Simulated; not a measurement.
Antifluorite Li₂Te, treated with BLYP (PAW).

Settings: plane-wave cutoff 520 eV, 10×10×10 k mesh, Fermi–Dirac smearing 0.01 eV, scalar-relativistic PAW data made under PBE.

Pressure at four volumes; x = ln(V/24.032 Å³). One pressure is withheld.

```tsv
V (Å³/atom)	x	P (GPa)
22.590	-0.0619	?
23.071	-0.0408	1.052
24.032	0.0000	0.000
25.474	0.0583	-1.236
```

**Question.** Pass a parabola P(x) through the three rows shown, estimate the bulk modulus and its pressure derivative near zero pressure, and predict the withheld pressure.

**Answer.** Slopes between the rows: (0.000 − (1.052))/(0.0000 − (-0.0408)) = -25.78 and (-1.236 − (0.000))/(0.0583 − (0.0000)) = -21.20 GPa. Their difference over the span 0.0991 is c = 4.58/0.0991 = 46.2 GPa, so P(x) = 1.052 + (-25.78)(x − (-0.0408)) + 46.2 (x − (-0.0408))(x − (0.0000)). At the middle row B = −dP/dx = −[-25.78 + 46.2 × 0.0408] = 23.9 GPa, and B′ = dB/dP = 2c/B = 3.9. At x = -0.0619 the parabola gives 1.656 GPa; the run gives 1.662 GPa. The Birch–Murnaghan fit to the energies at all volumes has B0 = 23.8 GPa and B′ = 3.9.

Spin–orbit coupling is not included.

The program is an electronic-structure code.
